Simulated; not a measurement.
Re under a change: 2 layers

Take Re in the hcp (Mg type) structure (space group P6_3/mmc, No. 194; a = 2.775 Å, c = 4.483 Å) as the base. Axes: x lies along a and z along c of the hexagonal cell.

Now apply this change: a free-standing slab of 2 layers (2 atoms, 1 a layer) is cut normal to the z axis, with 15 Å of vacuum and the in-plane cell held at bulk.

Method: plane-wave PAW DFT at the PBE level (unnamed code 420 eV), spin-orbit coupling left out. Γ-centred 19×19×1 mesh, Fermi–Dirac width 0.05 eV, for the changed cell.

| quantity | base | changed | shift |
|---|---|---|---|
| layer's space group (with vacuum) | – | P-3m1 (No. 164) | – |
| shortest interatomic distance | 2.755 Å | 2.595 Å | -0.160 Å |
| band gap | zero | zero | – |
| excess energy per area of both faces (slab less bulk energy over the cell's area: twice a surface energy) (uncertain by up to 0.05 J/m²) | – | 5.20 J/m² | – |
| thickness between the outermost nuclei | – | 2.04 Å | – |

The excess energy carries the mismatch between the slab's and the bulk's meshes. Stability against distortions was not tested. All final runs are without spin polarisation.
